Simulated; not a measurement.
Results of BLYP (PAW) for rutile FeF2.

Run with plane-wave cutoff 520 eV, 12×12×16 k mesh (along the axes of the cell as run), Fermi–Dirac smearing 0.05 eV, spin-polarised with parallel moments, scalar-relativistic PAW data made under PBE.

Computed at the level's own relaxed cell.

Q: What does this level give for the bulk modulus B0, pressure derivative B′ of the bulk modulus, direct gap at Γ, lattice parameter c and equilibrium lattice constant a?

A: 
- bulk modulus B0 = 90.8 GPa
- pressure derivative B′ of the bulk modulus = 4.6
- direct gap at Γ = 0.67 eV
- lattice parameter c = 3.391 Å
- equilibrium lattice constant a = 4.785 Å

Note: the magnetic order was assumed, not searched for or taken from measurement; the relaxation could not lower the start's symmetry, so the cell can be a saddle point above a distorted one; the volume lies 6 % above that of the published cell; without U or exact exchange, gaps and moments of open d shells tend to come out too small; the bulk modulus comes from volumes at which shape and atoms were relaxed.

The computed numbers hold no vibrational or temperature effects.

It cost about 50 core-minutes (a rough figure) of CPU time.

The program is an electronic-structure code.
